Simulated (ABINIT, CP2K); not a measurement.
An ABINIT input for a self-consistent single point of a sheet of TiS2 (3 atoms in the cell) (DFT, PBE, plane waves, norm-conserving pseudopotentials (PseudoDojo nc-sr-05 PBE standard)):

```
# TiS2, PseudoDojo nc-sr-05 PBE standard
pp_dirpath "./"
pseudos "Ti.upf, S.upf"
acell 3*1.0 Angstrom
rprim
         3.4237490000    0.0000000000    0.0000000000
        -1.7118740000    2.9650530000    0.0000000000
         0.0000000000    0.0000000000   16.7837070000
natom 3
ntypat 2
znucl 22 16
typat 1 2 2
xcart
        -0.0011264156   -0.0126607763    8.4296168407
         0.0119731806    1.9587377322    9.7726826423
         1.7010265231    1.0189790091    6.9732778007
      Angstrom
ecut 1143 eV
occopt 7
tsmear 0.136 eV
nband 17
kptopt 1
ngkpt 8 8 1
nshiftk 1
shiftk 0 0 0
nstep 100
tolvrs 1.0e-08
diemac 10
prtwf 0
prtden 0
prtvol 1
```

Give the CP2K input for the same structure, mesh, smearing and functional.

One input that does it (others would too):

```
&GLOBAL
  PROJECT calc
  RUN_TYPE ENERGY_FORCE
  PRINT_LEVEL MEDIUM
&END GLOBAL
&FORCE_EVAL
  METHOD Quickstep
  STRESS_TENSOR ANALYTICAL
  &DFT
    BASIS_SET_FILE_NAME BASIS_MOLOPT
    POTENTIAL_FILE_NAME GTH_POTENTIALS
    &QS
      METHOD GPW
      EPS_DEFAULT 1E-10
    &END QS
    &MGRID
      CUTOFF 600
      REL_CUTOFF 60
      NGRIDS 5
    &END MGRID
    &SCF
      SCF_GUESS ATOMIC
      EPS_SCF 1E-6
      MAX_SCF 100
      ADDED_MOS 5
      &DIAGONALIZATION
        ALGORITHM STANDARD
      &END DIAGONALIZATION
      &MIXING
        METHOD BROYDEN_MIXING
        ALPHA 0.3
        NBUFFER 8
      &END MIXING
      &SMEAR ON
        METHOD GAUSSIAN
        SIGMA [eV] 0.136
      &END SMEAR
    &END SCF
    &KPOINTS
      SCHEME MONKHORST-PACK 8 8 1
      GAMMA_CENTERED T
    &END KPOINTS
    &XC
      &XC_FUNCTIONAL PBE
      &END XC_FUNCTIONAL
    &END XC
    &PRINT
      &MO
        EIGENVALUES T
        OCCUPATION_NUMBERS T
        NDIGITS 8
        FILENAME mo
        &EACH
          QS_SCF 0
        &END EACH
        ADD_LAST NUMERIC
      &END MO
      &MULLIKEN ON
      &END MULLIKEN
    &END PRINT
  &END DFT
  &SUBSYS
    &CELL
      A 3.42374900 0.00000000 0.00000000
      B -1.71187400 2.96505300 0.00000000
      C 0.00000000 0.00000000 16.78370700
      PERIODIC XYZ
    &END CELL
    &COORD
      SCALED
      Ti      -0.00246400    -0.00427000     0.50225000
      S        0.33380100     0.66060800     0.58227200
      S        0.66866300     0.34366300     0.41547900
    &END COORD
    &KIND Ti
      BASIS_SET DZVP-MOLOPT-SR-GTH
      POTENTIAL GTH-PBE-q12
    &END KIND
    &KIND S
      BASIS_SET DZVP-MOLOPT-SR-GTH
      POTENTIAL GTH-PBE-q6
    &END KIND
  &END SUBSYS
  &PRINT
    &FORCES ON
    &END FORCES
    &STRESS_TENSOR ON
    &END STRESS_TENSOR
  &END PRINT
&END FORCE_EVAL
```

Basis settings and potentials, where a program has them, do not carry over. This input uses DFT PBE, GPW, DZVP-MOLOPT-SR-GTH basis, GTH-PBE potentials (GTH_POTENTIALS).

The starting cell was generated: these elements placed on a structure prototype, without a prior relaxation; it need not be a known phase or ordering of this composition. Its atoms were displaced at random.
